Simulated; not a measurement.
Results of dielectric-dependent PBEsol hybrid (PAW) for PbZrO3 (model structure, started from the LiNbO3 type, R3c, No. 161, 10 atoms in the cell).

Numerical settings: plane-wave cutoff 460 eV, 6×6×6 k mesh, Fermi–Dirac smearing 0.01 eV, exact-exchange fraction 0.160 as found, scalar-relativistic PAW data made under PBE.

Cell (relaxed with PBEsol):

PbZrO3 is modelled in the trigonal space group R3c, hexagonal axes (No. 161), Pearson symbol hR10. Lattice parameters: a = b = 5.843 Å, c = 14.427 Å, α = β = 90.00°, γ = 120.00°. Pb on 6a sees 3 O at 2.508 Å and 3 O at 2.676 Å. Zr on 6a is coordinated by 3 O at 2.042 Å and 3 O at 2.165 Å (octahedral). O on 18b is coordinated by 1 Zr at 2.042 Å and 1 Zr at 2.165 Å and 1 Pb at 2.508 Å and 1 Pb at 2.676 Å. (Neighbours: up to the widest gap in distance over summed covalent radii, below 1.35, at either atom; cation-cation and far metal-metal contacts left out.)
(The calculation used a cell of 10 atoms; values per cell refer to that cell.)

Question: Give the computed band gap and direct gap at Γ.

Answer: 
* **band gap**: 4.03 eV (on the SCF k mesh)
* **direct gap at Γ**: 5.36 eV

Note: the relaxation could raise the start's symmetry but not lower it, so the cell can be a saddle point; cell and atoms aren't relaxed at this level (largest force component 0.14 eV/Å, pressure -2.0 GPa).

Spin–orbit coupling is not included; with these elements it can move the gap by several tenths of an eV or more.

Static lattice: no zero-point or thermal effects.

Computing time: about 8 core-minutes (a rough figure).

A model structure was made by putting elements into a prototype or built by hand; it is no filed structure, need not be a known phase, and can be a saddle point held by its symmetry.
